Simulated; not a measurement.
Structure of molten Si₃₉O₅₄C₁₂ (periodic cell): The frame is taken from the liquid, at a set temperature of 3300 K (mean kinetic temperature of the stretch 3483 K), run with the CHGNet potential and a short-range wall. O atoms were pushed apart under 1.9 Å during the dynamics, to hinder bonds among them. The volume is set by the preparation, not predicted. It is a model cell: composition and starting density were chosen by hand, and all elements were melted together. Levels lie close to the Fermi energy in this frame, and no moments were tried. The stretch lasted under a few ps.

```xyz
105
Lattice="11.4661 0.0000 0.0000 0.0000 11.4661 0.0000 0.0000 0.0000 11.4661" Properties=species:S:1:pos:R:3 pbc="T T T"
Si    10.5943     7.4084     2.0060
Si     6.3312     9.8866     3.5422
Si     5.8502     2.7150     6.8310
Si    11.2511     3.4548     4.0870
Si    10.5034    10.8979     1.0991
Si     3.4389     6.5821     9.5909
Si     5.5871     0.9905     8.8157
Si    10.8045     4.6505     1.8802
Si     0.1045     9.6721     3.9954
Si     1.6612    10.6283     0.0633
Si     8.9881     2.2353     2.5971
Si     7.1676     6.4257     1.3136
Si     9.4801     2.5080     7.3862
Si     1.1661     6.2790     4.8583
Si     1.5494     7.9098     7.1970
Si     5.7670     8.3955     7.0145
Si     0.1133     3.8100    10.0431
Si     9.4775     5.5736     7.2428
Si     0.1821     1.4643     5.1254
Si     7.8629     9.3605     1.1828
Si     0.8679     6.2786    11.0479
Si     1.8318     2.0997     1.6504
Si     9.4871     5.8403     4.7639
Si     2.6152     2.3055     7.1362
Si    10.0250     0.1518     9.4685
Si     4.9483     6.4969     6.4013
Si     5.1800     0.2369     5.2189
Si     1.2704     1.2676     9.5536
Si     6.0815     8.6025    10.3709
Si     8.5224     9.1870     8.7191
Si     8.8443     2.9926    11.2214
Si     2.7022    11.3347     5.5454
Si     6.6580     3.7134     2.5379
Si     3.9602     4.4111     0.4266
Si     4.4738     5.9885     3.2237
Si     8.1637     3.3571     4.8407
Si     4.4057     3.0879     4.5319
Si     6.0827     2.9751    10.2530
Si    11.0587     7.4945     9.4432
O      6.6753    10.2829     2.0266
O      8.0741     3.2461     6.8306
O      4.7308     6.8911     4.9326
O      7.6082     9.5959    10.2740
O      3.8774     1.1741     6.8350
O      2.4157     8.9622     6.7361
O      7.5234    10.2010     4.4592
O      6.0730     6.3355     2.7439
O      8.0097     7.7711     1.2809
O      0.4961     0.0527     4.2972
O      0.6957     7.9021    10.7358
O      4.6252     1.6840     3.8299
O      7.4221     2.2590     3.9562
O      0.2451     0.2455     8.8397
O      9.9380     0.2711    11.1083
O      1.0044     7.3401     3.5354
O      0.6275     3.3163     2.4129
O      4.3492     9.2397     0.3148
O      2.3867     7.0986     8.3915
O      5.3790     8.7714     8.9842
O      9.4181     9.7236     1.3665
O      8.9465     1.2076     8.4345
O      4.6309     5.8637     7.8413
O     10.7468     4.0037     0.3073
O      6.2895     7.1958    11.4548
O      6.7995     0.6776    10.6760
O      6.0055     3.7119     5.3856
O      1.9418     5.2611    10.5778
O      7.5655     3.6390    10.8568
O      9.5899     8.0038     9.7608
O      8.3373     1.8644     1.0638
O      6.2404     3.1549     8.6630
O      0.9899     6.6650     6.4010
O      1.5784     1.2718     6.1741
O     10.4776     1.4794     2.5732
O      9.6829    10.3378     8.5381
O      1.4554     2.7926     9.9075
O      7.9940     5.1671     5.1033
O     10.5039     1.7100     6.2085
O      5.5422     4.2435    11.1070
O      3.2918     3.5837     5.7002
O      7.6170     7.9179     5.5712
O      0.9673     4.6297     4.3750
O     10.7309     3.6756     7.7916
O      4.5184     4.4299     3.4418
O      0.9415     0.8658     0.1271
O      0.2882     5.9226     1.4995
O      6.3100     1.1710     6.3115
O      3.4416     3.0372     0.7287
O      9.6285     6.9306     3.2829
O      9.7978     6.7134     6.1471
O      4.9189    10.4273     3.8350
O      2.5982     6.8523     1.1470
O      0.5702    10.4970     1.3149
C      0.5444     8.7306     5.6078
C      8.1789     9.1029     5.4542
C     10.7175     8.8227     5.4018
C      3.1146     9.6135     0.4378
C     11.1494     5.6357     9.8094
C      3.2378     5.7054     1.4863
C      9.4795     9.3044     5.2003
C      3.0272    11.2743     9.9653
C      5.7689     0.0330    10.5134
C      4.2543     0.2255     9.5213
C      2.0210     9.3937     5.5115
C      9.5631     3.8605     3.6485
```

These are PBE, scalar-relativistic without spin-orbit coupling (plane waves to 420 eV, PAW) values and carry that method's errors. Sampling: the zone centre alone; Fermi-Dirac width 0.1 eV; no spin polarisation. One k-point is coarse where levels lie close to the Fermi energy, as here: forces can move by some tenths of an eV/Å on a denser mesh.

### Question
What static pressure (without the ions' kinetic part) does the frame have on this sampling and cutoff?

### Answer
0.52 GPa

### Question
What forces act on the atoms?

### Answer

```tsv
atom	Fx	Fy	Fz
Si1	1.37	0.04	1.01
Si2	-1.15	-1.30	-1.29
Si3	1.85	0.36	1.18
Si4	3.64	-0.64	-1.13
Si5	-0.43	3.04	-0.53
Si6	-0.15	-0.04	-1.98
Si7	0.99	1.32	-3.08
Si8	1.13	-1.95	-1.91
Si9	0.78	2.85	-3.62
Si10	2.02	1.57	-1.58
Si11	1.44	-0.54	-0.81
Si12	-2.79	-2.27	-0.35
Si13	2.70	-1.21	0.98
Si14	-1.06	-0.51	-4.87
Si15	-7.67	-6.22	8.22
Si16	2.21	3.99	1.59
Si17	-2.41	3.04	-0.50
Si18	-0.48	-1.06	3.48
Si19	0.91	-1.11	-0.02
Si20	-1.54	0.78	-1.08
Si21	-1.66	1.44	3.09
Si22	0.43	0.07	0.37
Si23	-0.94	0.55	-3.93
Si24	1.47	0.27	-1.07
Si25	0.24	1.76	-3.42
Si26	0.63	-2.33	4.27
Si27	-1.61	0.98	-0.08
Si28	3.45	-3.78	1.72
Si29	1.77	-0.78	2.78
Si30	0.33	-2.15	1.60
Si31	6.65	-3.93	0.76
Si32	-0.37	-0.10	-0.22
Si33	0.03	0.44	-1.02
Si34	2.35	3.03	-2.70
Si35	0.86	2.90	-0.80
Si36	-0.07	4.96	3.79
Si37	0.13	3.72	1.62
Si38	0.16	0.48	0.05
Si39	1.54	-1.07	-1.70
O40	2.58	-1.36	-3.06
O41	1.03	-1.47	-2.32
O42	-1.96	-1.30	-4.84
O43	-1.31	-1.95	0.96
O44	-0.69	0.45	0.64
O45	9.98	6.24	-1.27
O46	1.87	-0.48	3.05
O47	-0.29	0.47	-1.21
O48	2.18	2.58	1.93
O49	-0.13	-0.41	0.94
O50	-0.29	-0.36	-0.08
O51	0.34	-0.90	1.32
O52	0.48	-2.11	-2.50
O53	-2.48	1.11	1.27
O54	0.43	-1.91	0.29
O55	0.38	-2.23	2.92
O56	-0.18	0.72	-0.53
O57	-5.29	1.46	0.69
O58	0.93	0.00	1.00
O59	-0.59	-1.17	-1.70
O60	0.34	1.72	0.14
O61	2.47	1.47	0.88
O62	-0.65	-0.47	-0.63
O63	-1.34	-1.52	0.09
O64	-1.63	1.42	-2.61
O65	-0.65	-0.80	1.34
O66	-1.80	-1.66	1.04
O67	4.28	-2.32	-0.46
O68	-3.35	1.44	-2.20
O69	-2.12	1.78	-1.14
O70	0.54	1.89	1.16
O71	0.07	1.36	-3.86
O72	0.62	-4.73	-1.48
O73	-0.38	-0.17	-1.33
O74	-2.89	-1.85	-0.52
O75	-0.29	-0.48	1.01
O76	-1.55	2.76	0.48
O77	0.09	-0.63	-0.01
O78	-2.93	-0.20	1.32
O79	-5.44	1.97	2.01
O80	0.39	-1.93	-0.31
O81	-1.12	3.04	0.62
O82	-0.32	2.53	1.77
O83	-2.46	-1.49	0.14
O84	-0.22	-4.23	1.57
O85	2.19	0.83	-2.95
O86	0.08	1.73	-1.31
O87	-0.36	-0.26	-1.70
O88	-3.09	-4.63	1.29
O89	-0.18	-1.86	2.42
O90	0.88	0.17	-0.83
O91	-1.23	0.87	1.06
O92	1.54	-3.93	-0.06
O93	-0.93	-2.50	0.91
C94	0.64	3.27	0.89
C95	-0.02	-1.81	-2.44
C96	-2.68	1.04	1.75
C97	5.31	-0.56	-0.84
C98	-0.47	0.00	-0.21
C99	-0.80	6.52	1.32
C100	3.11	-0.65	1.13
C101	-1.12	2.34	0.52
C102	0.27	-2.65	1.36
C103	-3.26	-1.21	3.80
C104	-3.55	1.16	-1.12
C105	0.26	-0.78	-0.33
```
(forces in eV/Å)
